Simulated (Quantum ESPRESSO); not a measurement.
Quantum ESPRESSO is run on FeAl (P1, 2 atoms in the cell), and the run fails. The aim is a self-consistent single point with DFT, PBE, plane waves, PSlibrary PAW (PBE) pseudopotentials.

Cell that was meant: a = 2.9100 Å, b = 2.9100 Å, c = 2.9100 Å, α = 90.00°, β = 90.00°, γ = 90.00°.

Part of the input:

```fortran
Fe    55.8450  Fe.pbe-n-kjpaw_psl.1.0.0.UPF
ATOMIC_POSITIONS crystal
Al    0.511065000    0.494727000    0.498158000
Fe1   -0.011065000    0.005273000    0.001842000
K_POINTS automatic
12 12 12  0 0 0
CELL_PARAMETERS angstrom
```

The program printed (abridged):

```
     This program is part of the open-source Quantum ESPRESSO suite
     for quantum simulation of materials; please cite

 %%%%%%%%%%%%%%%%%%%%%%%%%%%%%%%%%%%%%%%%%%%%%%%%%%%%%%%%%%%%%%%%%%%%%%%%%%%%%%
     Error in routine read_cards (2):
     species Fe1 in ATOMIC_POSITIONS is nonexistent
 %%%%%%%%%%%%%%%%%%%%%%%%%%%%%%%%%%%%%%%%%%%%%%%%%%%%%%%%%%%%%%%%%%%%%%%%%%%%%%

     stopping ...
```

Q: Read the log: what does the program object to, and what is the fix?

A: The fault is an atom label that is not in the list of species. Labels in the positions must match the species card. To fix it, correct the label. The program stopped before any SCF iteration.

An input that runs soundly differs in these lines (not the only fix; some lines may just follow from the change or write a value another way):
```diff
-Fe1   -0.011065000    0.005273000    0.001842000
+Fe   -0.011065000    0.005273000    0.001842000
```

With that input, the run converged in 11 iterations: free energy E − TS -2466.8274 eV; Fermi level (on the code's own zero) 10.86 eV; pressure -6.66 GPa; largest force (vector length) 0.515 eV/Å (DFT, PBE, plane waves, PSlibrary PAW (PBE) pseudopotentials).

On the sound input: the starting cell has typed, rounded lattice constants, without a prior relaxation at this level. Its atoms were displaced at random from the sites of space group no. 221. Spin polarisation is off. With a pressure of about -7 GPa the cell is away from its equilibrium volume at this level.
